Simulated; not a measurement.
Phonon-limited resistivity of HfGeSe (P4/nmm) against temperature in μΩ·cm, PBEsol, DFPT electron-phonon coupling, linearised Boltzmann equation run with an electronic-structure code, harmonic crystal at a fixed cell. x, y and z are the axes of this cell:
```
HfGeSe
1.0
    3.67652     0.00000     0.00000
    0.00000     3.67652     0.00000
    0.00000     0.00000     8.12655
Hf Ge Se
2 2 2
Direct
  0.00000   0.50000   0.73723
  0.50000   0.00000   0.26277
  0.00000   0.00000   0.00000
  0.50000   0.50000   0.00000
  0.50000   0.00000   0.61875
  0.00000   0.50000   0.38125
```

```json
[
 {"T": "50 K", "ρ (x, y)": "0.46", "ρ (z)": "4.0"},
 {"T": "77 K", "ρ (x, y)": "1.53", "ρ (z)": "12.5"},
 {"T": "100 K", "ρ (x, y)": "2.7", "ρ (z)": "22"},
 {"T": "150 K", "ρ (x, y)": "5.3", "ρ (z)": "?"},
 {"T": "200 K", "ρ (x, y)": "7.9", "ρ (z)": "?"},
 {"T": "250 K", "ρ (x, y)": "10.3", "ρ (z)": "79"},
 {"T": "273 K", "ρ (x, y)": "11.4", "ρ (z)": "88"},
 {"T": "300 K", "ρ (x, y)": "12.7", "ρ (z)": "97"}
]
```

Problem. What belongs in the gaps?

Solution. 
- 150 K, ρ (z): 42
- 200 K, ρ (z): 61

A metal at this level (no band gap). Only scattering by harmonic phonons is included (no impurities, grain boundaries, electron-electron scattering or thermal expansion). Spin-orbit coupling is left out, which matters with elements this heavy. Values near or above 100 μΩ·cm, or paths under about 2 nm, lie near resistivity saturation, where the Boltzmann equation overshoots. Halving the electron mesh (24x24x12) moves the resistivity by up to 9 %. Smearing 0.20 eV; phonons on a 4x4x2 q mesh, which this run doesn't test and which matters most at low temperature.

Formula and space group known from diffraction (Crystallography Open Database), not checked to be the room-temperature form: HfGeSe (P4/nmm).
